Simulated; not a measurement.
Rutile IrO2 was calculated with PBE (plane waves, PAW).

Numerical settings: plane-wave cutoff 500 eV, 10×8×1 k mesh (along the axes of the cell as run), Fermi–Dirac smearing 0.05 eV, scalar-relativistic PAW data made under PBE.

**Question.** Give the computed surface energy of the (101) face and work function of the (101) face.

**Answer.** 
surface energy of the (101) face: 1.62 J/m²
work function of the (101) face: 5.27 eV

The slab of 36 atoms is relaxed and unreconstructed.

Spin–orbit coupling is not included.
